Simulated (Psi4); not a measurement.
Psi4 1.11, HF/def2-svp: Ag(F)(C2H4) (C=C.[F][Ag]), 8 atoms. The geometry is a generated start, not checked to be a minimum at this level.

| Quantity | Result |
|---|---|
| task | energy |
| method | scf |
| basis | def2-svp |
| memory | 3 GB |
| maxiter | 100 |
| keys of the molecule block | symmetry c1 |
| scf_type | df (default) |
| diis_max_vecs | 10 (default) |
| e_convergence | 1e-06 (default) |
| d_convergence | 1e-06 (default) |
| effective core potentials | those of the basis set, past Kr |
| basis functions | 93 |

```xyz
8

Ag     1.3492     0.1304     0.4013
F      3.2200     0.3237     0.9699
C     -0.4790    -0.3991    -0.7597
C     -0.8759     0.2634     0.3522
H     -0.3826     0.1108    -1.7078
H     -0.5044    -1.4795    -0.8032
H     -1.2236    -0.2700     1.2256
H     -1.1036     1.3205     0.3218
```

Charge 0 and multiplicity 1 are set for this test and not shown to be the ground state.

With the defaults (damping_percentage = 0, guess = auto, which took SAD, level_shift = 0, level_shift_cutoff = 0.01, diis = true, scf_initial_accelerator = adiis, soscf = false, soscf_start_convergence = 0.01, diis_start = 1) it converges in 9 SCF iterations. One run each on 2 threads, with these changes:
- guess = sap
- damping_percentage = 20
- guess = modhuckel
- diis_start = 4
- soscf = true, soscf_start_convergence = 0.001
- guess = sadno
- level_shift = 0.5, level_shift_cutoff = 0.001
- damping_percentage = 60, diis = false, scf_initial_accelerator = none
- damping_percentage = 60

Which of these changes keep the SCF from converging, or lead it to another solution?

No convergence: damping_percentage = 60 (the run ends without SCF convergence in 100 iterations). The rest reach the solution of the defaults.

```csv
setting,SCF iterations,JK calls,end
"soscf = true, soscf_start_convergence = 0.001",6,17,same solution
the defaults,9,10,same solution
"level_shift = 0.5, level_shift_cutoff = 0.001",10,11,same solution
diis_start = 4,10,11,same solution
guess = modhuckel,11,35,same solution
guess = sadno,11,11,same solution
guess = sap,14,14,same solution
damping_percentage = 20,17,18,same solution
"damping_percentage = 60, diis = false, scf_initial_accelerator = none",41,42,same solution
damping_percentage = 60,100,101,no convergence
```

An SOSCF iteration holds several JK calls; a Hückel guess adds calls on atoms.
